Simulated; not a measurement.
## KNiF3: response to strain

Base system: KNiF3 in the cubic perovskite structure (space group Pm-3m, No. 221; a = 4.001 Å; ferromagnetic). Axes: x, y, z lie along the cube axes.

Strains are applied to the cell and any free atomic positions relax; under biaxial strain the out-of-plane vector relaxes too.

Level of theory: PBEsol, PAW, 420 eV (no SOC).

Notes on the quantities. energy relative to the base: free energy F.

| variant | volume per atom | energy relative to the base | gap character | smallest direct gap |
|---|---|---|---|---|
| base | 12.81 Å³ | 0 meV/atom | indirect, R → Γ | 0.77 eV |
| biaxial strain −1.48 %, plane normal [001], relaxed out of plane | 12.55 Å³ | +3.3 meV/atom | indirect, A → Γ | 0.56 eV |
| isotropic strain −1.13 % | 12.38 Å³ | +4.1 meV/atom | indirect, R → Γ | 0.71 eV |
| uniaxial strain ε_zz = +4.97 % | 13.45 Å³ | … | indirect, A → Γ | … |
| tensor shear ε_yz = −0.18 % | 12.81 Å³ | 0.0 meV/atom | indirect, T → Γ | 0.77 eV |

Problem. Some entries are withheld; estimate them.

Solution. 
- uniaxial strain ε_zz = +4.97 %, energy relative to the base: +13 meV/atom
- uniaxial strain ε_zz = +4.97 %, smallest direct gap: 0.53 eV

Whether these cells are dynamically stable was not tested. No Hubbard U is applied and the magnetic state is the run's own (KNiF3 ferromagnetic); other magnetic orders, which need larger cells, were not tried and can change the gap. Where the two band edges lie in opposite spin channels, the gap is a spin-flip gap. Many cubic perovskites are stable only at high temperature; tilts and polar distortions were not tested. Labels are those of the standard path for the cell's own space group.
